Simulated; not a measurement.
Base system: K2Sn2O3 (space group R-3m, No. 166; a = 6.022 Å, c = 14.089 Å (hexagonal axes)).

The change: the cell is scaled by 0.9750 in all directions; the atoms relax in the strained cell.

Levels (PAW): PBEsol (420 eV, no spin-orbit coupling); PBEsol+SOC (420 eV, with spin-orbit coupling).

The geometry is relaxed with PBEsol.

```
Quantity                                     Result
----------------------------  ---------------------
PBEsol band gap                             0.73 eV
PBEsol gap character                    direct at Γ
PBEsol valence-band top at Γ  0.00, -2.09, -2.10 eV
```

Task: What does PBEsol+SOC give at this geometry for the band gap, gap character, valence-band top at Γ and electron mass?

Result: The band gap falls by 0.10 eV to 0.63 eV; the gap character stays direct at Γ; the valence-band top at Γ (three highest Kramers pairs, from the VBM) changes from 0.00, -2.09, -2.10 eV to 0.00, -2.09, -2.09 eV; the electron mass comes out as 0.54 mₑ along c, 0.14 mₑ across (at Γ).

Single points use the geometry relaxed with PBEsol. Differences between runs with and without spin-orbit coupling are approximate. Effective masses come from finite differences of ±0.01 Å⁻¹. Whether these cells are dynamically stable was not tested.
